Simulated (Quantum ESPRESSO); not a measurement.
**Quantum ESPRESSO run on ZnS (P6_3mc, 28 atoms in the cell): self-consistent single point**

Computed with PBE, PSlibrary PAW (PBE) pseudopotentials (plane waves; Quantum ESPRESSO 7.5).

The input file:

```fortran
&CONTROL
 calculation = 'scf'
 prefix = 'run'
 outdir = './tmp/'
 pseudo_dir = './'
 tprnfor = .true.
 tstress = .true.
/
&SYSTEM
 ibrav = 0
 nat = 28
 ntyp = 2
 ecutwfc = 50
 ecutrho = 300
 occupations = 'fixed'
 nbnd = 132
/
&ELECTRONS
 conv_thr = 1.0d-9
 mixing_beta = 0.5
/
ATOMIC_SPECIES
Zn    65.3800  Zn.pbe-dn-kjpaw_psl.1.0.0.UPF
S     32.0600  S.pbe-n-kjpaw_psl.1.0.0.UPF
CELL_PARAMETERS {angstrom}
   3.76064759     0.00000000     0.00000000
  -1.88032380     3.25681635     0.00000000
   0.00000000     0.00000000    43.05950300
ATOMIC_POSITIONS {bohr}
Zn    3.55329700    2.05149698    5.81800274
Zn    0.00000000    4.10299396   46.50333661
Zn    0.00000000    0.00000000   52.31320229
Zn    0.00000000    0.00000000   11.62786842
Zn    0.00000000    4.10299396   63.93293364
Zn    3.55329700    2.05149698   23.24759977
Zn    0.00000000    0.00000000   29.06560251
Zn    0.00000000    0.00000000   69.75093638
Zn    3.55329700    2.05149698   75.56080206
Zn    0.00000000    4.10299396   34.87546819
Zn    0.00000000    4.10299396   17.43773409
Zn    3.55329700    2.05149698   58.12306796
Zn    0.00000000    4.10299396    0.00000000
Zn    3.55329700    2.05149698   40.68533387
S     0.00000000    4.10299396   39.22066185
S     3.55329700    2.05149698   79.90599571
S     0.00000000    4.10299396    4.36146779
S     3.55329700    2.05149698   45.04680166
S     3.55329700    2.05149698   27.60906756
S     0.00000000    4.10299396   68.29440143
S     0.00000000    0.00000000   33.41893324
S     0.00000000    0.00000000   74.10426710
S     3.55329700    2.05149698   62.47639868
S     0.00000000    4.10299396   21.79106482
S     0.00000000    0.00000000   15.98119914
S     0.00000000    0.00000000   56.66653301
S     3.55329700    2.05149698   10.17133347
S     0.00000000    4.10299396   50.85666733
K_POINTS {automatic}
4 4 1  0 0 0
```

Log, with long lists cut:

```
     file Zn.pbe-dn-kjpaw_psl.1.0.0.UPF: wavefunction(s)  4S 3D renormalized
     file S.pbe-n-kjpaw_psl.1.0.0.UPF: wavefunction(s)  3S 3P renormalized
     Message from routine setup:
     using ibrav=0 with symmetry is DISCOURAGED, use correct ibrav instead
     G-vector sticks info
     --------------------
     sticks:   dense  smooth     PW     G-vecs:    dense   smooth      PW
     Sum        1039     685    199               312359   169603   26279

     bravais-lattice index     =            0
     lattice parameter (alat)  =       7.1066  a.u.
     unit-cell volume          =    3558.9470 (a.u.)^3
     number of atoms/cell      =           28
     number of atomic types    =            2
     number of electrons       =       252.00
     number of Kohn-Sham states=          132
     kinetic-energy cutoff     =      50.0000  Ry
     charge density cutoff     =     300.0000  Ry
     scf convergence threshold =      1.0E-09
     mixing beta               =       0.5000
     number of iterations used =            8  plain     mixing
     Exchange-correlation= SLA  PW   PBX  PBC
                           (   1   4   3   4   0   0   0)

     crystal axes: (cart. coord. in units of alat)
               a(1) = (   1.000000   0.000000   0.000000 )
               a(2) = (  -0.500000   0.866025   0.000000 )
               a(3) = (   0.000000   0.000000  11.450023 )

     reciprocal axes: (cart. coord. in units 2 pi/alat)
               b(1) = (  1.000000  0.577350 -0.000000 )
               b(2) = (  0.000000  1.154701  0.000000 )
               b(3) = (  0.000000 -0.000000  0.087336 )

     ./Zn.pbe-dn-kjpaw_psl.1.0.0.UPF
     Pseudo is Projector augmented-wave + core cor, Zval = 12.0
     Shape of augmentation charge: PSQ
     Using radial grid of 1201 points,  6 beta functions with:
     Q(r) pseudized with 0 coefficients

     ./S.pbe-n-kjpaw_psl.1.0.0.UPF
   [... lines left out ...]
         5        Zn     tau(   5) = (   0.0000000   0.5773503   8.9962834  )
         6        Zn     tau(   6) = (   0.5000000   0.2886751   3.2712717  )
   [... 17 lines left out ...]
        24        S      tau(  24) = (   0.0000000   0.5773503   3.0663163  )
        25        S      tau(  25) = (   0.0000000   0.0000000   2.2487846  )
        26        S      tau(  26) = (   0.0000000   0.0000000   7.9737963  )
        27        S      tau(  27) = (   0.5000000   0.2886751   1.4312529  )
        28        S      tau(  28) = (   0.0000000   0.5773503   7.1562646  )

     number of k points=     4
                       cart. coord. in units 2pi/alat
        k(    1) = (   0.0000000   0.0000000   0.0000000), wk =   0.1250000
        k(    2) = (   0.0000000   0.2886751   0.0000000), wk =   0.7500000
        k(    3) = (   0.0000000  -0.5773503   0.0000000), wk =   0.3750000
        k(    4) = (   0.2500000   0.4330127   0.0000000), wk =   0.7500000

     Dense  grid:   312359 G-vectors     FFT dimensions: (  40,  40, 450)

     Smooth grid:   169603 G-vectors     FFT dimensions: (  32,  32, 384)

     Initial potential from superposition of free atoms

     starting charge     251.9496, renormalised to     252.0000
     Self-consistent Calculation

     iteration #  1     ecut=    50.00 Ry     beta= 0.50
     Davidson diagonalization with overlap
     ethr =  1.00E-02,  avg # of iterations =  2.8

     Threshold (ethr) on eigenvalues was too large:
     Diagonalizing with lowered threshold

     Davidson diagonalization with overlap
     ethr =  3.04E-04,  avg # of iterations =  4.2

     total energy              =   -4341.63677626 Ry
     estimated scf accuracy    <       0.79366498 Ry

     iteration #  2     ecut=    50.00 Ry     beta= 0.50
     Davidson diagonalization with overlap
     ethr =  3.15E-04,  avg # of iterations =  5.8

     total energy              =   -4341.76820023 Ry
     estimated scf accuracy    <       0.05952063 Ry

     iteration #  3     ecut=    50.00 Ry     beta= 0.50
     Davidson diagonalization with overlap
     c_bands:  1 eigenvalues not converged
     ethr =  2.36E-05,  avg # of iterations = 13.0

     total energy              =   -4341.78372009 Ry
     estimated scf accuracy    <       0.01540208 Ry

   [... 9 blocks of this kind left out ...]

     iteration # 13     ecut=    50.00 Ry     beta= 0.50
     Davidson diagonalization with overlap
     ethr =  2.38E-12,  avg # of iterations =  3.5

     total energy              =   -4341.78590825 Ry
     estimated scf accuracy    <          1.8E-09 Ry

     iteration # 14     ecut=    50.00 Ry     beta= 0.50
     Davidson diagonalization with overlap
     ethr =  7.05E-13,  avg # of iterations =  4.2
     End of self-consistent calculation

          k = 0.0000 0.0000 0.0000 ( 20961 PWs)   bands (ev):

    -7.0405  -6.9995  -6.9971  -6.8807  -6.8723  -6.6922  -6.6883  -6.4695
    -6.4648  -6.2509  -6.2452  -6.0853  -6.0833  -6.0231  -0.0627  -0.0581
    -0.0553  -0.0547  -0.0512  -0.0475  -0.0475  -0.0469  -0.0434  -0.0434
    -0.0409  -0.0363  -0.0363  -0.0246  -0.0246  -0.0142  -0.0142   0.0035
     0.0035   0.0039   0.0096   0.0132   0.0132   0.0327   0.0327   0.0394
     0.0394   0.0545   0.0545   0.0623   0.0623   0.0711   0.0711   0.0733
     0.0733   0.0765   0.0765   0.1291   0.1361   0.3691   0.3747   0.4958
     0.4958   0.4960   0.4960   0.5090   0.5090   0.5093   0.5093   0.5125
     0.5125   0.5126   0.5126   0.5145   0.5145   0.5157   0.5157   0.5231
     0.5231   0.5273   0.5273   0.5370   0.5370   0.5413   0.5413   0.5489
     0.5489   0.5507   0.5507   0.7043   0.8431   1.3524   1.3583   2.1051
     2.1087   3.0043   3.0126   4.0060   4.0136   5.0327   5.0497   5.5146
     5.5146   5.5521   5.5521   5.5588   5.5588   5.6681   5.6681   5.6758
     5.6758   5.8463   5.8463   5.8479   5.8479   5.9669   5.9819   6.0515
     6.0515   6.0557   6.0557   6.2531   6.2531   6.2541   6.2541   6.3998
     6.3998   6.4040   6.4040   6.4359   6.4572   6.4572   8.7582   9.1105
     9.1429   9.6907   9.7372   9.7768

          k = 0.0000 0.2887 0.0000 ( 21202 PWs)   bands (ev):

    -6.6219  -6.5881  -6.5851  -6.4895  -6.4811  -6.3346  -6.3309  -6.1563
    -6.1514  -5.9857  -5.9797  -5.8590  -5.8573  -5.8123  -0.1257  -0.1222
    -0.1015  -0.0914  -0.0646  -0.0515  -0.0262  -0.0077   0.0036   0.0192
     0.0256   0.0317   0.0322   0.0373   0.0380   0.0428   0.0485   0.0558
     0.0600   0.0653   0.0663   0.0725   0.0755   0.0905   0.0924   0.0947
     0.1016   0.1293   0.1329   0.1395   0.1496   0.1660   0.1724   0.1742
     0.1904   0.1945   0.2000   0.2367   0.2477   0.3692   0.3719   0.4413
     0.4609   0.4666   0.4733   0.4884   0.4896   0.4935   0.4951   0.4960
     0.5045   0.5095   0.5157   0.5227   0.5231   0.5245   0.5382   0.5422
     0.5436   0.5522   0.5551   0.5582   0.5650   0.5686   0.5714   0.5728
   [... lines left out ...]
     highest occupied, lowest unoccupied level (ev):     6.4572    8.7582
!    total energy              =   -4341.78590825 Ry
   [... lines left out ...]

     convergence has been achieved in  14 iterations

     Forces acting on atoms (cartesian axes, Ry/au):

     atom    1 type  1   force =     0.00000000    0.00000000    0.00089517
     atom    2 type  1   force =    -0.00000000    0.00000000    0.00089517
     atom    3 type  1   force =     0.00000000    0.00000000    0.00032657
     atom    4 type  1   force =     0.00000000    0.00000000    0.00032657
     atom    5 type  1   force =     0.00000000    0.00000000    0.00142732
     atom    6 type  1   force =     0.00000000    0.00000000    0.00142732
   [... 17 lines left out ...]
     atom   24 type  2   force =     0.00000000    0.00000000   -0.00014112
     atom   25 type  2   force =     0.00000000    0.00000000   -0.00033351
     atom   26 type  2   force =     0.00000000    0.00000000   -0.00033351
     atom   27 type  2   force =     0.00000000    0.00000000   -0.00050941
     atom   28 type  2   force =     0.00000000    0.00000000   -0.00050941

     Total force =     0.004016     Total SCF correction =     0.000039

          total   stress  (Ry/bohr**3)                   (kbar)     P=       48.02
   0.00033848   0.00000000   0.00000000           49.79        0.00        0.00
   0.00000000   0.00033848   0.00000000            0.00       49.79        0.00
   0.00000000   0.00000000   0.00030233            0.00        0.00       44.47

   JOB DONE.
```

The run converged in 14 iterations.

The starting cell comes from a database of computed structures (which also holds hypothetical and non-ambient phases and stackings), without a prior relaxation at this level. Its lattice was rescaled by a random factor within 2.5 % of one. With a pressure of about 5 GPa the cell is away from its equilibrium volume at this level.

Cost on one core of a shared machine: roughly 10 min.
